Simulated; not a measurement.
A structure of (Mg,Be)3N2 alloy cell Be3Mg3N4 (antibixbyite start) off equilibrium:

```yaml
crystal:
  lattice:
    - [-4.67775, 4.69939, 4.64405]
    - [4.62337, -4.68928, 4.57967]
    - [4.62169, 4.63338, -4.63392]
  atoms:
    - { symbol: Mg, position: [0.47083, 0.77551, 0.00305] }
    - { symbol: Mg, position: [0.51305, 0.23429, 0.95568] }
    - { symbol: Mg, position: [0.24870, 0.50665, 0.50824] }
    - { symbol: Mg, position: [0.76508, 0.54854, 0.52425] }
    - { symbol: Mg, position: [0.03120, 0.04038, 0.26966] }
    - { symbol: Mg, position: [0.98123, 0.99144, 0.72516] }
    - { symbol: Be, position: [0.21948, 0.71495, 0.18393] }
    - { symbol: Be, position: [0.76579, 0.23866, 0.76825] }
    - { symbol: Be, position: [0.97948, 0.43624, 0.71831] }
    - { symbol: Be, position: [0.97129, 0.50136, 0.17060] }
    - { symbol: Mg, position: [0.47753, 0.19197, 0.45008] }
    - { symbol: Be, position: [0.56958, 0.82328, 0.58888] }
    - { symbol: Be, position: [0.25191, 0.03555, 0.03323] }
    - { symbol: Be, position: [0.77211, 0.00126, 0.93486] }
    - { symbol: Be, position: [0.23480, 0.32491, 0.76043] }
    - { symbol: Mg, position: [0.75894, 0.70864, 0.23288] }
    - { symbol: Be, position: [0.68469, 0.95601, 0.43398] }
    - { symbol: Mg, position: [0.26047, 0.91735, 0.53404] }
    - { symbol: Mg, position: [0.41417, 0.47057, 0.20941] }
    - { symbol: Mg, position: [0.57321, 0.52852, 0.78486] }
    - { symbol: Be, position: [0.03680, 0.28422, 0.01822] }
    - { symbol: Be, position: [0.97564, 0.68157, 0.97000] }
    - { symbol: Mg, position: [0.77858, 0.23896, 0.27791] }
    - { symbol: Be, position: [0.16148, 0.74851, 0.76544] }
    - { symbol: N, position: [0.46972, 0.48964, 0.97843] }
    - { symbol: N, position: [0.01690, 0.51560, 0.55829] }
    - { symbol: N, position: [0.02327, 0.06099, 0.01695] }
    - { symbol: N, position: [0.55233, 0.01058, 0.54591] }
    - { symbol: N, position: [0.69723, 0.75442, 0.47383] }
    - { symbol: N, position: [0.28158, 0.25817, 0.55597] }
    - { symbol: N, position: [0.79176, 0.24976, 0.00660] }
    - { symbol: N, position: [0.21340, 0.77785, 0.00333] }
    - { symbol: N, position: [0.54736, 0.77493, 0.76724] }
    - { symbol: N, position: [0.50653, 0.25849, 0.23338] }
    - { symbol: N, position: [0.01262, 0.73666, 0.20945] }
    - { symbol: N, position: [0.01792, 0.27510, 0.78612] }
    - { symbol: N, position: [0.78452, 0.46190, 0.75204] }
    - { symbol: N, position: [0.20233, 0.52923, 0.23895] }
    - { symbol: N, position: [0.23405, 0.97139, 0.78675] }
    - { symbol: N, position: [0.75248, 0.97598, 0.26535] }
```

Level of theory: PBE (plane waves to 420 eV, PAW). No spin–orbit coupling. Its k-point mesh 3×3×3, Fermi–Dirac width 0.01 eV.

Q: What forces act on the atoms (eV/Å, in the order given), and what is the pressure?

A: 
| atom | Fx | Fy | Fz |
|---|---|---|---|
| Mg1 | -0.058 | 0.396 | 0.134 |
| Mg2 | 0.232 | -0.161 | -0.062 |
| Mg3 | -0.094 | 0.093 | -0.175 |
| Mg4 | 0.021 | -0.117 | -0.206 |
| Mg5 | 0.229 | -0.012 | 0.030 |
| Mg6 | 0.009 | 0.001 | 0.077 |
| Be7 | 0.062 | 0.197 | 0.181 |
| Be8 | 0.110 | -0.209 | -0.047 |
| Be9 | 0.056 | -0.025 | -0.171 |
| Be10 | -0.332 | 0.430 | 0.079 |
| Mg11 | 0.140 | 0.004 | 0.071 |
| Be12 | -0.270 | -0.005 | 0.160 |
| Be13 | -0.148 | 0.033 | 0.098 |
| Be14 | 0.214 | 0.249 | -0.082 |
| Be15 | -0.068 | 0.370 | 0.256 |
| Mg16 | 0.292 | -0.337 | -0.192 |
| Be17 | -0.404 | 0.125 | 0.158 |
| Mg18 | 0.268 | 0.014 | -0.123 |
| Mg19 | -0.183 | 0.165 | 0.264 |
| Mg20 | 0.004 | 0.041 | -0.330 |
| Be21 | 0.098 | 0.014 | -0.211 |
| Be22 | -0.207 | -0.255 | 0.067 |
| Mg23 | -0.006 | 0.134 | -0.275 |
| Be24 | -0.006 | -0.218 | 0.152 |
| N25 | 0.167 | 0.034 | 0.004 |
| N26 | -0.007 | -0.070 | 0.116 |
| N27 | -0.069 | -0.071 | -0.144 |
| N28 | -0.006 | -0.230 | -0.408 |
| N29 | 0.130 | 0.011 | 0.162 |
| N30 | -0.234 | -0.366 | 0.164 |
| N31 | 0.048 | 0.051 | 0.112 |
| N32 | 0.020 | -0.040 | -0.315 |
| N33 | -0.139 | -0.123 | -0.055 |
| N34 | 0.031 | 0.142 | 0.136 |
| N35 | 0.026 | 0.119 | 0.104 |
| N36 | -0.098 | -0.026 | -0.009 |
| N37 | -0.032 | -0.098 | 0.230 |
| N38 | 0.288 | -0.090 | -0.150 |
| N39 | -0.006 | -0.119 | 0.041 |
| N40 | -0.077 | -0.050 | 0.159 |

Pressure: -0.05 GPa.
